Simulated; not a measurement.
**The (111)A surface of zinc-blende BP, B-terminated, 2x2 with 2 H on 4 top atoms (bottom of the slab: 3 H on 4 bottom sites)**

Method: PBE (plane waves to 420 eV, PAW).

Model: 45-atom slab, 13.8 Å thick at the start with caps and adatoms (thin: gaps and levels are the slab's own), 4x4x1 mesh, Fermi-Dirac 0.025 eV, dipole correction, 8 atoms held, the rest relaxed; symmetry of the start imposed; spin-polarised, ending with about 1.0 μB a cell, a value that depends on the mesh; orders that need a larger cell were not tried, no spin-orbit, no U. The slab shows no gap over 0.04 eV on its mesh. It is one candidate, not shown to be the stable structure of the face.

| Property | Value |
|---|---|
| work function of the top face | 4.32 eV |
| energy released by relaxation | 1.11 eV |
| cost | around 17 core-minutes (rough) |
